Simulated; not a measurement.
```xyz
16
Lattice="0.3952 5.7296 5.7109 5.8283 0.2544 5.8283 5.7109 5.7296 0.3952" Properties=species:S:1:pos:R:3 pbc="T T T"
Ga    -0.1048    -0.3363    -0.1056
Ga     3.1358     3.3654     0.4779
Ga     3.3004    -0.0717     2.8800
Ga     5.6105     3.2822     2.9526
Ga     0.2972     3.2934     2.9551
Ga     2.9474     5.3933     2.9482
Ga     2.5172     2.8685     5.1750
Ga     5.9330     5.6579     6.3534
Bi     1.5543     1.3138     1.3838
N      4.3537     4.3763     1.6959
As     4.4045     1.6355     4.3337
As     7.3117     4.4622     4.6539
N      1.5680     4.3034     4.2259
Bi     4.4369     7.0434     4.6073
N      5.0196     4.6159     7.6775
As     7.3867     7.3651     7.4575
```

The numbers are results of PBE (plane waves to 420 eV, PAW), not measurements. Spin–orbit coupling is left out; with elements this heavy it can move edges by tenths of an eV. Its k-point mesh 4×4×4, Fermi–Dirac width 0.01 eV.

Question: Give the composition and order of this alloy cell, and its volume, bond lengths and gap.

Answer: A 16-atom cell of Ga(As,N,Bi) started in the zinc blende structure, site fractions As 0.375, N 0.375, Bi 0.250, short-range order -0.14 among the nearest mixed sites (0 is random, a negative value favours unlike neighbours), space group Cm at the end, its cell sheared by up to 5° against the end member's.
volume per atom: 21.67 Å³
As–Ga bonds: 2.503 Å on average, from 2.406 to 2.680 (12)
Ga–N bonds: 2.042 Å on average, from 1.894 to 2.173 (11)
Bi–Ga bonds: 2.756 Å on average, from 2.685 to 2.823 (8)
check of the structure type: not passed: over a tenth of the atoms count other neighbours than the ideal type within 1.2 times their shortest bond (scaled by covalent radii), so no mixing enthalpy is given
PBE gap over the mesh and listed points off it: closed or nearly so
